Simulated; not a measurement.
Si interstitial in wurtzite AlN (the name describes the start): one set of geometries, relaxed with PBE, evaluated (PAW, plane waves to 420 eV, 500 eV under r2SCAN) with PBE, r2SCAN.

Details: 96-site cell; 2×2×2 shifted k-points; start: void with 3N nearest; charged states image-corrected; corrections reach 2.5 eV, so highly charged states may be off by several tenths; relaxed from one start, so a lower configuration may exist; flagged in the runs: a host whose relaxation on this sampling wasn't shown to rest, a strain field that reaches the edge of the cell.

| quantity | PBE | r2SCAN |
|---|---|---|
| host gap (eV) | 4.03 | ? |
| ε(+3/+2) above the VBM (eV) | 1.03 | not settled |
| ε(+2/+1) above the VBM (eV), not thermodynamic with PBE | 3.00 | not settled |
| ε(+1/0) above the VBM (eV), not thermodynamic with PBE | 2.56 | ? |
| largest moment on one atom at charge +1 (μB) | 0.07 | ? |
| neutral formation energy against silicon (eV) | 9.04 | ? |

**Question.** Given the lower rungs, what does r2SCAN give?

**Answer.** 
- host gap (eV), r2SCAN: 4.67
- ε(+1/0) above the VBM (eV), not thermodynamic with PBE, r2SCAN: 2.90
- largest moment on one atom at charge +1 (μB), r2SCAN: 0.07
- neutral formation energy against silicon (eV), r2SCAN: 9.45

The program is a first-principles code.
